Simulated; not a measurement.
Effect of uniaxial stress, 3 GPa tension along x on LiF

Start from LiF in the rock salt structure (space group Fm-3m, No. 225; a = 4.068 Å). Axes: x, y, z lie along the cube axes.

Perturbation: uniaxial stress, 3 GPa tension along x; all other stress components relax to zero.

Level of theory: PBE, no SOC. Settings: 14×14×14 k-points, 0.05 eV Fermi–Dirac smearing.

```tsv
quantity	base	changed	shift
volume per atom	8.41 Å³	8.61 Å³	+0.193 Å³
space group	Fm-3m (No. 225)	I4/mmm (No. 139)	–
shortest interatomic distance	2.034 Å	2.007 Å	-0.027 Å
energy relative to the base (free energy F)	0 meV/atom	+4.3 meV/atom	+4.3 meV/atom
band gap	8.83 eV	8.56 eV	-0.27 eV
gap character	direct at Γ	direct at Γ	–
valence-band top at Γ (three highest levels, from the VBM)	–	0.00, -0.12, -0.12 eV	–
strain response (xx, yy, zz)	–	(+5.06, −1.33, −1.33) %	–
```

Beyond what the load breaks, stability against distortions was not tested. k-point labels follow each cell's own Brillouin zone.
